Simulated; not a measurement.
Starting geometry of a relaxation of a model of amorphous Si$_{24}$O$_{51}$Sb$_{2}$, as a machine-learned potential (CHGNet) left it. It is a model cell: composition and starting density were chosen by hand, and all elements were melted together.

```yaml
crystal:
  lattice:
    - [10.54917, 0.00000, 0.00000]
    - [0.00000, 10.54917, 0.00000]
    - [0.00000, 0.00000, 10.54917]
  atoms:
    - { symbol: Si, position: [0.87028, 0.43355, 0.79494] }
    - { symbol: Si, position: [0.72890, 0.89778, 0.82600] }
    - { symbol: Si, position: [0.04304, 0.00062, 0.59315] }
    - { symbol: Si, position: [0.67794, 0.31350, 0.44217] }
    - { symbol: Si, position: [0.42172, 0.32907, 0.81018] }
    - { symbol: Si, position: [0.48707, 0.76908, 0.75325] }
    - { symbol: Si, position: [0.12966, 0.71136, 0.36406] }
    - { symbol: Si, position: [0.08923, 0.61474, 0.85379] }
    - { symbol: Si, position: [0.90181, 0.13988, 0.80830] }
    - { symbol: Si, position: [0.66867, 0.28204, 0.16302] }
    - { symbol: Si, position: [0.89833, 0.75855, 0.00370] }
    - { symbol: Si, position: [0.06512, 0.91748, 0.19723] }
    - { symbol: Si, position: [0.93916, 0.16447, 0.10426] }
    - { symbol: Si, position: [0.73978, 0.52595, 0.03775] }
    - { symbol: Si, position: [0.47160, 0.58138, 0.96525] }
    - { symbol: Si, position: [0.22197, 0.76216, 0.63228] }
    - { symbol: Si, position: [0.24808, 0.15076, 0.42546] }
    - { symbol: Si, position: [0.73764, 0.66792, 0.65106] }
    - { symbol: Si, position: [0.44575, 0.29798, 0.59191] }
    - { symbol: Si, position: [0.16848, 0.31449, 0.20856] }
    - { symbol: Si, position: [0.23445, 0.58552, 0.12484] }
    - { symbol: Si, position: [0.40483, 0.20287, 0.05171] }
    - { symbol: Si, position: [0.34261, 0.97551, 0.19536] }
    - { symbol: Si, position: [0.57766, 0.82851, 0.29713] }
    - { symbol: O, position: [0.21423, 0.69345, 0.23249] }
    - { symbol: O, position: [0.01279, 0.08117, 0.72173] }
    - { symbol: O, position: [0.62452, 0.25714, 0.30639] }
    - { symbol: O, position: [0.35421, 0.23201, 0.90872] }
    - { symbol: O, position: [0.44259, 0.86425, 0.23661] }
    - { symbol: O, position: [0.78644, 0.42175, 0.43330] }
    - { symbol: O, position: [0.07587, 0.85766, 0.33914] }
    - { symbol: O, position: [0.57426, 0.88931, 0.80639] }
    - { symbol: O, position: [0.01712, 0.61111, 0.38920] }
    - { symbol: O, position: [0.87099, 0.28331, 0.75665] }
    - { symbol: O, position: [0.22647, 0.71006, 0.48638] }
    - { symbol: O, position: [0.65723, 0.94638, 0.34951] }
    - { symbol: O, position: [0.61724, 0.61154, 0.00434] }
    - { symbol: O, position: [0.95370, 0.13676, 0.95338] }
    - { symbol: O, position: [0.61678, 0.68745, 0.29707] }
    - { symbol: O, position: [0.20682, 0.93409, 0.13523] }
    - { symbol: O, position: [0.98136, 0.72398, 0.87849] }
    - { symbol: O, position: [0.78948, 0.19338, 0.12765] }
    - { symbol: O, position: [0.84967, 0.62823, 0.07365] }
    - { symbol: O, position: [0.36780, 0.19575, 0.51027] }
    - { symbol: O, position: [0.71198, 0.43140, 0.15543] }
    - { symbol: O, position: [0.58255, 0.67190, 0.67665] }
    - { symbol: O, position: [0.14333, 0.08167, 0.51044] }
    - { symbol: O, position: [0.01575, 0.48182, 0.82005] }
    - { symbol: O, position: [0.77888, 0.85095, 0.96543] }
    - { symbol: O, position: [0.42617, 0.69836, 0.87649] }
    - { symbol: O, position: [0.91194, 0.97727, 0.51316] }
    - { symbol: O, position: [0.52148, 0.24439, 0.72152] }
    - { symbol: O, position: [0.17533, 0.26827, 0.35531] }
    - { symbol: O, position: [0.98502, 0.04908, 0.19580] }
    - { symbol: O, position: [0.11695, 0.87388, 0.64146] }
    - { symbol: O, position: [0.17961, 0.65380, 0.73548] }
    - { symbol: O, position: [0.47568, 0.44932, 0.88713] }
    - { symbol: O, position: [0.78914, 0.79856, 0.72247] }
    - { symbol: O, position: [0.41637, 0.05264, 0.08349] }
    - { symbol: O, position: [0.54828, 0.37345, 0.50667] }
    - { symbol: O, position: [0.17685, 0.46505, 0.19762] }
    - { symbol: O, position: [0.03460, 0.28036, 0.13948] }
    - { symbol: O, position: [0.29674, 0.26055, 0.14291] }
    - { symbol: O, position: [0.54700, 0.26154, 0.06983] }
    - { symbol: O, position: [0.73748, 0.18878, 0.51245] }
    - { symbol: O, position: [0.38518, 0.57137, 0.09227] }
    - { symbol: O, position: [0.31254, 0.05565, 0.32258] }
    - { symbol: O, position: [0.78717, 0.43456, 0.92497] }
    - { symbol: O, position: [0.79912, 0.53411, 0.70041] }
    - { symbol: O, position: [0.98640, 0.82250, 0.10794] }
    - { symbol: O, position: [0.34375, 0.38013, 0.68233] }
    - { symbol: O, position: [0.77662, 0.69153, 0.50601] }
    - { symbol: O, position: [0.77573, 0.04409, 0.79987] }
    - { symbol: O, position: [0.36668, 0.81184, 0.66630] }
    - { symbol: O, position: [0.16596, 0.60291, 0.98720] }
    - { symbol: Sb, position: [0.72554, 0.00256, 0.52772] }
    - { symbol: Sb, position: [0.82545, 0.59190, 0.35229] }
```

The numbers are results of PBE, scalar-relativistic without spin-orbit coupling (plane waves to 420 eV, PAW), not measurements. Sampling: the zone centre alone; Fermi-Dirac width 0.02 eV; no spin polarisation. The cell is held.

Neighbours within Si-Si 2.60 Å, Si-O 1.90 Å, Si-Sb 2.92 Å, O-O 1.58 Å, O-Sb 2.46 Å, Sb-Sb 3.25 Å count as bonded. Two cations that share two anions don't count as bonded, nor two that share one unless they lie closer than Si-Si 2.38 Å, Si-Sb 2.68 Å, Sb-Sb 2.97 Å.

Task: What does the relaxation do?

Result: The energy falls by 3 meV/atom in 17 steps, and the largest force component goes from 0.38 to 0.021 eV/Å. The calculation finished and met its thresholds. Stress components of up to 2.0 GPa stay. Mean coordination at one set of cut-offs (metal atoms count anions alone where O, N, F or Cl are present): Si 3.96 to 3.96, O 1.98 to 1.98, Sb 3.00 to 3.00. A later run seeded with moments lost them.

Task: Which 12 atoms move most, and how (Å, apart from the cell's own change and a common shift)?

Result: 
```json
[
 {"atom": "O39", "dx": "0.40", "dy": "0.24", "dz": "-0.46"},
 {"atom": "O62", "dx": "0.49", "dy": "-0.29", "dz": "-0.28"},
 {"atom": "O42", "dx": "0.36", "dy": "0.40", "dz": "0.18"},
 {"atom": "O63", "dx": "0.44", "dy": "0.13", "dz": "0.09"},
 {"atom": "O64", "dx": "0.32", "dy": "-0.25", "dz": "-0.10"},
 {"atom": "Si20", "dx": "0.29", "dy": "-0.09", "dz": "-0.08"},
 {"atom": "O72", "dx": "-0.25", "dy": "-0.08", "dz": "-0.04"},
 {"atom": "Si22", "dx": "0.25", "dy": "-0.09", "dz": "0.03"},
 {"atom": "Si24", "dx": "0.12", "dy": "0.10", "dz": "-0.21"},
 {"atom": "O45", "dx": "-0.20", "dy": "0.14", "dz": "-0.01"},
 {"atom": "O33", "dx": "-0.07", "dy": "0.04", "dz": "0.23"},
 {"atom": "O28", "dx": "0.17", "dy": "-0.15", "dz": "0.04"}
]
```
